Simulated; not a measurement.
The parent structure is Sb in the A7 type structure (space group R-3m, No. 166; a = 4.269 Å, c = 10.717 Å (hexagonal axes)).

Computed with PBEsol-D3(BJ) (PAW; 420 eV plane waves; spin-orbit coupling left out), earlier PAW set.

One change was made to it. Results:

The shortest interatomic distance drops by 1.747 Å, from 2.911 Å to 1.164 Å; the density shrinks by 6.74 g/cm³ to 0.43 g/cm³.

Q: What was done to the base?
A. Sb → Al
B. Sb → H
C. Sb → Ru

A: B, Sb → H. For comparison, the shortest interatomic distance in the other runs: Sb → Al gives 2.801 Å; Sb → Ru gives 2.462 Å.

Whether these cells are dynamically stable was not tested. As relaxed here, H and Ru are hypothetical phases, not in the database extracts checked. The final runs are not spin-polarised. H, Al (to Fm-3m) and Ru (to Pm-3m) changed shape or symmetry markedly on relaxing and may have left the parent's structure type. The D3 term's C6 switches between coordination references near this geometry, which can add small steps to energies.
